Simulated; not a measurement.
**Al2Ru (space group Fddd, No. 70; a cell from a computed database, its experimental status unchecked)**

```cif
data_Al16Ru8
_chemical_formula_sum 'Al16 Ru8'
_space_group_name_H-M_alt 'Fddd :1'
_space_group_IT_number 70
_space_group_name_Hall 'F 2 2 -1d'
_cell_length_a 4.70114
_cell_length_b 7.97556
_cell_length_c 8.77033
_cell_angle_alpha 90.000
_cell_angle_beta 90.000
_cell_angle_gamma 90.000
loop_
_atom_site_label
_atom_site_type_symbol
_atom_site_symmetry_multiplicity
_atom_site_Wyckoff_symbol
_atom_site_fract_x
_atom_site_fract_y
_atom_site_fract_z
_atom_site_occupancy
Al1 Al 16 f 0.00000 0.17108 0.00000 1
Ru1 Ru 8 b 0.50000 0.50000 0.50000 1
```
(The calculation used a cell of 6 atoms; values per cell refer to that cell.)

Calculations: PBEsol, PAW, 420 eV (without spin-orbit coupling). Γ-centred 13×13×13 mesh, Fermi–Dirac width 0.05 eV.

```yaml
volume_per_atom: 13.70 Å³
density: 6.26 g/cm³
band_gap: "0.08 eV (indirect, from band edges on the k-path; comparable to the smearing width)"
total_energy: -2289.220 eV/atom (σ→0; compares only within this code and set-up)
```

No phonon test of stability was made.
